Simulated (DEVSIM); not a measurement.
Structure: abrupt In0.49Ga0.51P p-n junction, at 300 K.

| layer (left to right) | material | thickness (μm) | Nd (cm⁻³) | Na (cm⁻³) | τn (s) | τp (s) |
|---|---|---|---|---|---|---|
| 1 | In0.49Ga0.51P | 11.0 | - | 8.1e15 | 6.1e-8 | 6.1e-8 |
| 2 | In0.49Ga0.51P | 0.520 | 2.1e15 | - | 6.1e-8 | 6.1e-8 |

Left contact: ohmic. Right contact: ohmic. Voltage is applied to the left contact. Recombination: SRH at mid-gap, radiative, Auger. Mobility is μmin + (μ − μmin)/(1 + (N/Nref)^α).

The device is made up for the run: typed textbook-type constants, with dimensions and the other settings drawn at random. Values at 300 K.

```tsv
parameter	In0.49Ga0.51P
gap (eV)	1.89
affinity (eV)	4
permittivity	11.8
Nc (cm⁻³)	9e17
Nv (cm⁻³)	1.3e19
μn (cm²/Vs)	1500
μp (cm²/Vs)	80
μn,min	400
μp,min	15
Nref,n	2e16
Nref,p	1.5e17
αn	0.7
αp	0.8
B (cm³/s)	1e-10
Cn (cm⁶/s)	3e-30
Cp (cm⁶/s)	3e-30
```

Simulated with DEVSIM: 1D drift-diffusion, Boltzmann statistics, complete ionisation; no tunnelling, impact ionisation, image-force lowering or self-heating.

Q: Tabulate band edges, carrier densities and field at 1.3 V on the left contact.

A: Energies count from the Fermi level of the right contact; mesh points crowd at the junctions.

```json
[
 {"x (μm)": "0.000", "Ec (eV)": "0.399", "Ev (eV)": "-1.491", "n (cm⁻³)": "< 1e2", "p (cm⁻³)": "8.1e15", "field (V/cm)": "≈ 0"},
 {"x (μm)": "0.02400", "Ec (eV)": "0.399", "Ev (eV)": "-1.491", "n (cm⁻³)": "3.5e8", "p (cm⁻³)": "8.1e15", "field (V/cm)": "≈ 0"},
 {"x (μm)": "0.07587", "Ec (eV)": "0.399", "Ev (eV)": "-1.491", "n (cm⁻³)": "1.1e9", "p (cm⁻³)": "8.1e15", "field (V/cm)": "≈ 0"},
 {"x (μm)": "0.1754", "Ec (eV)": "0.399", "Ev (eV)": "-1.491", "n (cm⁻³)": "2.5e9", "p (cm⁻³)": "8.1e15", "field (V/cm)": "≈ 0"},
 {"x (μm)": "0.4840", "Ec (eV)": "0.399", "Ev (eV)": "-1.491", "n (cm⁻³)": "7.0e9", "p (cm⁻³)": "8.1e15", "field (V/cm)": "≈ 0"},
 {"x (μm)": "0.9897", "Ec (eV)": "0.399", "Ev (eV)": "-1.491", "n (cm⁻³)": "1.4e10", "p (cm⁻³)": "8.1e15", "field (V/cm)": "≈ 0"},
 {"x (μm)": "2.083", "Ec (eV)": "0.399", "Ev (eV)": "-1.491", "n (cm⁻³)": "3.0e10", "p (cm⁻³)": "8.1e15", "field (V/cm)": "≈ 0"},
 {"x (μm)": "5.341", "Ec (eV)": "0.399", "Ev (eV)": "-1.491", "n (cm⁻³)": "7.9e10", "p (cm⁻³)": "8.1e15", "field (V/cm)": "≈ 0"},
 {"x (μm)": "8.141", "Ec (eV)": "0.399", "Ev (eV)": "-1.491", "n (cm⁻³)": "1.2e11", "p (cm⁻³)": "8.1e15", "field (V/cm)": "≈ 0"},
 {"x (μm)": "9.579", "Ec (eV)": "0.399", "Ev (eV)": "-1.491", "n (cm⁻³)": "1.5e11", "p (cm⁻³)": "8.1e15", "field (V/cm)": "≈ 0"},
 {"x (μm)": "10.33", "Ec (eV)": "0.399", "Ev (eV)": "-1.491", "n (cm⁻³)": "1.6e11", "p (cm⁻³)": "8.1e15", "field (V/cm)": "≈ 0"},
 {"x (μm)": "10.75", "Ec (eV)": "0.399", "Ev (eV)": "-1.491", "n (cm⁻³)": "1.8e11", "p (cm⁻³)": "8.0e15", "field (V/cm)": "-93"},
 {"x (μm)": "10.89", "Ec (eV)": "0.391", "Ev (eV)": "-1.499", "n (cm⁻³)": "2.4e11", "p (cm⁻³)": "5.9e15", "field (V/cm)": "-1700"},
 {"x (μm)": "10.96", "Ec (eV)": "0.368", "Ev (eV)": "-1.522", "n (cm⁻³)": "5.8e11", "p (cm⁻³)": "2.5e15", "field (V/cm)": "-5600"},
 {"x (μm)": "11.00", "Ec (eV)": "0.337", "Ev (eV)": "-1.553", "n (cm⁻³)": "2.0e12", "p (cm⁻³)": "7.2e14", "field (V/cm)": "-9900"},
 {"x (μm)": "11.02", "Ec (eV)": "0.315", "Ev (eV)": "-1.575", "n (cm⁻³)": "4.7e12", "p (cm⁻³)": "3.1e14", "field (V/cm)": "-9400"},
 {"x (μm)": "11.06", "Ec (eV)": "0.280", "Ev (eV)": "-1.610", "n (cm⁻³)": "1.8e13", "p (cm⁻³)": "7.9e13", "field (V/cm)": "-8000"},
 {"x (μm)": "11.14", "Ec (eV)": "0.229", "Ev (eV)": "-1.661", "n (cm⁻³)": "1.3e14", "p (cm⁻³)": "1.1e13", "field (V/cm)": "-5600"},
 {"x (μm)": "11.32", "Ec (eV)": "0.169", "Ev (eV)": "-1.721", "n (cm⁻³)": "1.3e15", "p (cm⁻³)": "8.0e11", "field (V/cm)": "-1300"},
 {"x (μm)": "11.43", "Ec (eV)": "0.160", "Ev (eV)": "-1.730", "n (cm⁻³)": "1.8e15", "p (cm⁻³)": "2.8e11", "field (V/cm)": "-500"},
 {"x (μm)": "11.49", "Ec (eV)": "0.158", "Ev (eV)": "-1.732", "n (cm⁻³)": "2.0e15", "p (cm⁻³)": "1.1e11", "field (V/cm)": "-360"},
 {"x (μm)": "11.52", "Ec (eV)": "0.157", "Ev (eV)": "-1.733", "n (cm⁻³)": "2.1e15", "p (cm⁻³)": "< 1e2", "field (V/cm)": "-330"}
]
```
